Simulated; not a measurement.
Starting structure for F on a O site (surface) in a 2x2 cell of the 1x1 (10-10) surface of wurtzite ZnO (cut with top plane O + Zn).

Host crystal: wurtzite ZnO, with a band gap (PBE, scalar-relativistic without spin-orbit coupling).

```xyz
64
Lattice="6.5590 0.0000 0.0000 0.0000 10.5876 0.0000 0.0000 0.0000 28.5000" Properties=species:S:1:pos:R:3 pbc="T T T"
O      1.6397     1.9980     9.5337
O      1.6397     7.2918     9.5337
O      4.9192     1.9980     9.5337
O      4.9192     7.2918     9.5337
Zn     1.6397     5.4592     9.8703
Zn     1.6397    10.7530     9.8703
Zn     4.9192     5.4592     9.8703
Zn     4.9192    10.7530     9.8703
O      0.0000     4.6170    10.4747
O      0.0000     9.9108    10.4747
O      3.2795     4.6170    10.4747
O      3.2795     9.9108    10.4747
Zn     0.0000     2.6193    10.3425
Zn     0.0000     7.9131    10.3425
Zn     3.2795     2.6193    10.3425
Zn     3.2795     7.9131    10.3425
O      0.0000     1.9680    12.3364
O      0.0000     7.2618    12.3364
O      3.2795     1.9680    12.3364
O      3.2795     7.2618    12.3364
Zn     0.0000     5.2726    12.4339
Zn     0.0000    10.5664    12.4339
Zn     3.2795     5.2726    12.4339
Zn     3.2795    10.5664    12.4339
O      1.6397     4.6064    13.3227
O      1.6397     9.9002    13.3227
O      4.9192     4.6064    13.3227
O      4.9192     9.9002    13.3227
Zn     1.6397     2.5965    13.2567
Zn     1.6397     7.8903    13.2567
Zn     4.9192     2.5965    13.2567
Zn     4.9192     7.8903    13.2567
O      1.6397     1.9595    15.1773
O      1.6397     7.2533    15.1773
O      4.9192     1.9595    15.1773
O      4.9192     7.2533    15.1773
Zn     1.6397     5.2434    15.2433
Zn     1.6397    10.5372    15.2433
Zn     4.9192     5.2434    15.2433
Zn     4.9192    10.5372    15.2433
O      0.0000     4.6149    16.1636
O      0.0000     9.9087    16.1636
O      3.2795     4.6149    16.1636
O      3.2795     9.9087    16.1636
Zn     0.0000     2.6257    16.0661
Zn     0.0000     7.9195    16.0661
Zn     3.2795     2.6257    16.0661
Zn     3.2795     7.9195    16.0661
O      0.0000     1.9701    18.0253
O      0.0000     7.2639    18.0253
O      3.2795     1.9701    18.0253
O      3.2795     7.2639    18.0253
Zn     0.0000     5.2662    18.1575
Zn     0.0000    10.5600    18.1575
Zn     3.2795     5.2662    18.1575
Zn     3.2795    10.5600    18.1575
F      1.6397     4.6449    18.9663
O      1.6397     9.9387    18.9663
O      4.9192     4.6449    18.9663
O      4.9192     9.9387    18.9663
Zn     1.6397     2.8123    18.6297
Zn     1.6397     8.1061    18.6297
Zn     4.9192     2.8123    18.6297
Zn     4.9192     8.1061    18.6297
```

The numbers are results of PBE (plane waves to 420 eV, PAW), not measurements.

Slab: 64 atoms, 9.4 Å thick at the start (thin: gaps and levels are the slab's own); k 3x2x1, smearing 0.01 eV, dipole-corrected; 12 atoms held, the rest relaxed; held to the start's symmetry, so lower structures may exist; spin-polarised, no spin-orbit, no U. Held atoms (counted from 1): 1, 2, 3, 4, 5, 6, 7, 8, 13, 14, 15, 16.

Problem. Which atoms move most when this structure relaxes, how far, and what energy is gained?

Solution. the energy falls by 0.70 eV. The run ends with a moment of 0.0 μB a cell, a value that depends on the mesh. Moves over a fifth of the largest (Å, atoms counted from 1):

| atom | Δx | Δy | Δz |
|---|---|---|---|
| Zn61 | 0.00 | -0.22 | 0.02 |
| Zn53 | -0.13 | 0.07 | -0.09 |
| Zn55 | 0.13 | 0.07 | -0.09 |
| O59 | 0.00 | 0.07 | 0.13 |
| Zn63 | 0.00 | 0.05 | 0.14 |
| O58 | 0.00 | 0.09 | 0.03 |
| Zn62 | 0.00 | 0.08 | 0.05 |
| O49 | -0.05 | 0.05 | 0.05 |
| O51 | 0.05 | 0.05 | 0.05 |
| O60 | 0.00 | 0.02 | 0.07 |
| O50 | 0.02 | 0.03 | 0.06 |
| O52 | -0.02 | 0.03 | 0.06 |
| Zn64 | 0.00 | 0.02 | 0.07 |
| F57 | 0.00 | -0.06 | 0.01 |
| O33 | 0.00 | 0.02 | 0.04 |
| O41 | 0.00 | 0.02 | 0.05 |
| O42 | 0.00 | 0.03 | 0.04 |
| O43 | 0.00 | 0.02 | 0.05 |
| O44 | 0.00 | 0.03 | 0.04 |

Path of the relaxation:

| step | E − E_final (eV) |
|---|---|
| 1 | 0.701 |
| 2 | 0.333 |
| 3 | 0.027 |
| 5 | 0.007 |
| 6 | 0.002 |
| 7 | 0.000 |
| 8 | 0.000 |
